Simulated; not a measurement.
In a bare Ir wire along [110], 35 atoms a period, spin-degenerate bands cross the Fermi level 31 times between Γ and the zone edge.

All values below come from PBE (plane waves to 420 eV, PAW). Mesh 1×1×22. No spin polarisation, so a magnetic state wasn't tested. Periodic along z alone, with about 11 Å of vacuum beside it. An idealised model, cut from the bulk lattice and relaxed, with a period of 2.696 Å against 2.737 Å in bulk Ir. It keeps the symmetry and the number of atoms a period of its start, so it need not be a minimum against all distortions. Values not marked SOC lack spin–orbit coupling.

Q: What are the conductance and the two-terminal resistance of a perfect, endless piece?

A: Each crossing on the half of the zone with k > 0 has a partner at −k, so it gives one mode in each direction. Counting spin there are 62 modes, each carrying e²/h = 38.74 μS. G = 62 × 38.74 = 2401.9 μS and R = 1/G = 0.42 kΩ, whatever the length. Scattering by phonons, roughness and contacts can only raise R.
